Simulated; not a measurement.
Polymorphs of CdS, HSE06, rigid bands; geometry: cell and atoms relaxed with PBEsol.
- P6_3mc, primitive cell of 4: a = b = 4.1246 Å, c = 6.7098 Å, α = β = 90.00°, γ = 120.00°
- F-43m, primitive cell of 2: a = b = c = 4.1188 Å, α = β = γ = 60.00°

| Space group | volume per atom (Å³) | band gap | electron conductivity mass | hole conductivity mass | Seebeck coefficient, n-type 1e19 cm⁻³ |
|---|---|---|---|---|---|
| P6_3mc | 24.7 | 2.26 eV | 0.182 mₑ | 1.13 mₑ | -106 μV/K |
| F-43m | 24.7 | ? | 0.180 mₑ | ? | -105 μV/K |

Fill in the missing entries.


- F-43m, band gap: 2.17 eV
- F-43m, hole conductivity mass: 0.81 mₑ

Masses are for dilute carriers at 300 K, harmonic means over directions unless an axis is named. Seebeck coefficients are for the stated density at 300 K, with one relaxation time for all states and whether or not that doping can be reached. Spin-orbit coupling is left out.

CdS (F-43m) is not the form stable at room temperature and pressure; it is a metastable, high-pressure, high- or low-temperature or hypothetical form.
